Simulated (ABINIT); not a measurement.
Worked example: zone-centre phonon calculation of HgS (F-43m, 2 atoms in the cell) in ABINIT.

Method of the run: PBE, norm-conserving pseudopotentials (PseudoDojo nc-sr-05 PBE standard) (plane waves; ABINIT 10.0.3).

Input:

```
# HgS, PseudoDojo nc-sr-05 PBE standard
pp_dirpath "./"
pseudos "Hg.upf, S.upf"
acell 7.8169932203 7.8169932203 7.8169932203
rprim
        -0.0000000000    0.7071067812    0.7071067812
         0.7071067812   -0.0000000000    0.7071067812
         0.7071067812    0.7071067812   -0.0000000000
natom 2
ntypat 2
znucl 80 16
typat 1 2
xcart
         0.0000000000    0.0000000000    0.0000000000
         2.7637244573    2.7637244573    2.7637244573
ecut 898 eV
occopt 3
tsmear 0.01 eV
nband 18
kptopt 1
ngkpt 5 5 5
nshiftk 1
shiftk 0 0 0
istwfk *1
nstep 80
tolvrs1 1.0e-16
ndtset 2
prtwf1 1
getwfk2 1
kptopt2 2
nqpt2 1
qpt2 0 0 0
tolvrs2 1.0e-09
rfphon2 1
asr 0
enunit 2
```

Output (repeated stretches shortened):

```
--- !BeginCycle
solver: {iscf: 7, nstep: 80, nline: 4, wfoptalg: 0, }
tolerances: {tolvrs: 1.00E-16, }
...

     iter   Etot(hartree)      deltaE(h)  residm     vres2
 ETOT  1  -177.49349751250    -1.775E+02 7.976E-02 2.052E+02
 ETOT  2  -177.62792800190    -1.344E-01 7.802E-03 3.597E+01
 ETOT  3  -177.63200740997    -4.079E-03 2.448E-03 1.016E+00
 ETOT  4  -177.63209072610    -8.332E-05 3.084E-04 1.220E-01
 ETOT  5  -177.63210094047    -1.021E-05 5.654E-04 1.246E-02
   [... 4 lines left out ...]
 ETOT 10  -177.63210151909     7.958E-13 4.386E-06 1.026E-10
 ETOT 11  -177.63210151910    -3.411E-12 8.251E-06 1.144E-12
 ETOT 12  -177.63210151909     6.025E-12 1.130E-06 1.483E-14
 ETOT 13  -177.63210151909    -4.320E-12 2.148E-06 7.927E-17
 At SCF step   13       vres2   =  7.93E-17 < tolvrs=  1.00E-16 =>converged.

 Cartesian components of stress tensor (hartree/bohr^3)
  sigma(1 1)= -1.46864410E-04  sigma(3 2)=  0.00000000E+00
  sigma(2 2)= -1.46864410E-04  sigma(3 1)=  0.00000000E+00
  sigma(3 3)= -1.46864410E-04  sigma(2 1)=  0.00000000E+00

 ----iterations are completed or convergence reached----

 reduced coordinates (array xred) for    2 atoms
       0.000000000000      0.000000000000      0.000000000000
       0.250000000000      0.250000000000      0.250000000000
 cartesian forces (eV/Angstrom) at end:
    1      0.00000000000000     0.00000000000000    -0.00000000000000
    2     -0.00000000000000    -0.00000000000000     0.00000000000000
 frms,max,avg= 5.9958343E-28 9.3936671E-28   0.000E+00  0.000E+00  0.000E+00 e/A
   [... lines left out ...]
 Fermi (or HOMO) energy (hartree) =   0.19047   Average Vxc (hartree)=  -0.35502
 Fermi (or HOMO) energy (eV) =   5.18306   Average Vxc (eV)=  -9.66050
total_energy        : -1.77632101519094E+02
-Cartesian components of stress tensor (GPa)         [Pressure=  4.3209E+00 GPa]
 Unit cell volume ucvol=  3.3775688E+02 bohr^3
   [... lines left out ...]
-  2.242668E+01
 Phonon frequencies in cm-1    :
-  1.693942E+00  1.693942E+00  1.693942E+00  1.808834E+02  1.808834E+02
-  1.808834E+02
 Phonon frequencies in Thz     :
-  5.078311E-02  5.078311E-02  5.078312E-02  5.422748E+00  5.422748E+00
-  5.422748E+00
 Phonon energies in Kelvin  :
-  2.437202E+00  2.437202E+00  2.437202E+00  2.602505E+02  2.602505E+02
-  2.602505E+02

 Calculation completed.
```

The run converged in 13 iterations. 

Summary of the result:
* **Free energy E − TS**: -4833.62 eV
* **Fermi level (on the code's own zero)**: 5.18 eV
* **Pressure**: 4.32 GPa
* **Zone-centre frequencies (cm⁻¹; negative means imaginary; no sum rule applied; no electric-field term, so LO–TO splitting is left out and the three optical modes come out equal)**: 2, 2, 2, 181, 181, 181

The starting cell has typed, rounded lattice constants, without a prior relaxation at this level. With a pressure of about 4 GPa the cell is away from its equilibrium volume at this level.

Cost on one core of a shared machine: roughly 5 min.
